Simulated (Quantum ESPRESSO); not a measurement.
# Short convergence ladders for FePt (P4mm, 2 atoms in the cell)

```yaml
crystal:
  lattice:
    - [2.73360, 0.00000, 0.00000]
    - [0.00000, 2.73360, 0.00000]
    - [0.00000, 0.00000, 3.72855]
  atoms:
    - { symbol: Fe, position: [0.00000, 0.00000, 0.01341], spin: 3.0 }
    - { symbol: Pt, position: [0.50000, 0.50000, 0.50000] }
```
(The spins are starting values, not results.)

Base method: PBE, PSlibrary PAW (PBE) pseudopotentials (plane waves; Quantum ESPRESSO).

Base settings: ecutwfc = 55 Ry; ecutrho = 550 Ry; occupations = smearing; smearing = gaussian; degauss = 0.0073499 Ry; nspin = 2; potentials = {Fe: Fe.pbe-n-kjpaw_psl.1.0.0.UPF, Pt: Pt.pbe-n-kjpaw_psl.1.0.0.UPF}; K_POINTS = automatic 4 4 3 0 0 0; conv_thr = 1e-10 Ry; mixing_beta = 0.5.

The count of work is k-points × plane waves × bands × iterations; it is no time. Core times come from one kind of shared machine, to one figure; runs under 30 s give none.

**The cutoff for other potential files**

Level: DFT, PBE, plane waves, PSlibrary ultrasoft (PBE) pseudopotentials.

In this ladder: pseudopotentials = {Fe: Fe.pbe-n-rrkjus_psl.1.0.0.UPF, Pt: Pt.pbe-n-rrkjus_psl.1.0.0.UPF}. Moved along: ecutrho.

The second cell is the first with its lattice scaled by 0.98.

The mesh stays at the base's, so the ladder's end is converged at best in this setting alone.

Only quantities that move along the ladder and can be compared are tabulated.

| ecutwfc | free energy less the last step's (meV/atom) | energy of the compressed cell less the first (meV/atom) | pressure (GPa) | largest difference of a force vector from the last step's (eV/Å) | count of work / last | core time / last (rough) |
|---|---|---|---|---|---|---|
| 25 Ry | 490.28 | 64.69 | -31.12 | 0.038 | 0.091 | – |
| 30 Ry | 87.20 | 52.37 | -3.68 | 0.000 | 0.14 | – |
| 38 Ry | 27.28 | 52.11 | 2.54 | 0.000 | 0.22 | – |
| 47 Ry | 11.93 | 51.38 | 2.07 | 0.001 | 0.32 | – |
| 55 Ry | 3.46 | 51.23 | 2.54 | 0.000 | 0.38 | 0.4 |
| 66 Ry | 2.47 | 51.23 | 2.65 | 0.000 | 0.44 | 0.5 |
| 82 Ry | 0.49 | 51.13 | 2.64 | 0.000 | 0.66 | 0.7 |
| 110 Ry | 0.00 | 51.10 | 2.65 | 0.000 | 1.0 | 1 |

Coarsest ecutwfc that holds the forces within 0.01 eV/Å of the last step, with all finer ones: 30 Ry, at 0.14 of the last step's count of work; the step before is off by 0.038 eV/Å.

Coarsest ecutwfc that holds the energy of the compressed cell less the first within 2 meV/atom of the last step, with all finer ones: 30 Ry, at 0.14 of the last step's count of work; the step before is off by 14 meV/atom.

Coarsest ecutwfc that holds the pressure within 0.5 GPa of the last step, with all finer ones: 55 Ry, at 0.38 of the last step's count of work and about 0.4 of the last step's time; the step before is off by 0.58 GPa.

The energy difference between the two cells stays within 1 meV/atom of the last step's from 47 Ry on, the total only from 82 Ry on: much of the error is common to both cells and cancels.

At the lowest cutoff the pressure lies 33.8 GPa under the last step's, the usual sign of Pulay stress in an incomplete plane-wave basis.

**The density cutoff**

The mesh stays at the base's, so the ladder's end is converged at best in this setting alone.

Only quantities that move along the ladder and can be compared are tabulated.

```tsv
ecutrho	free energy less the last step's (meV/atom)	pressure (GPa)	core time / last (rough)
110 Ry	-5.27	2.11	–
165 Ry	-0.46	1.97	–
220 Ry	-0.11	1.95	–
275 Ry	-0.04	1.94	0.5
330 Ry	-0.04	1.94	0.6
440 Ry	-0.01	1.94	0.6
550 Ry	0.00	1.94	0.7
660 Ry	0.00	1.94	0.8
880 Ry	0.00	1.94	1
```

Coarsest ecutrho that holds the pressure within 0.1 GPa of the last step, with all finer ones: 165 Ry; the step before is off by 0.17 GPa.

Coarsest ecutrho that holds the free energy within 0.5 meV/atom of the last step, with all finer ones: 165 Ry; the step before is off by 5.3 meV/atom.

On the base run: the starting cell has typed, rounded lattice constants, without a prior relaxation at this level. Its lattice was rescaled by up to half a per cent. One atom was moved a little off its site on purpose. The magnetic order is the one reached from the typed start; others were not searched systematically. Without a gap this mesh is coarse (it stands for a supercell whose shortest vector is 11 Å).
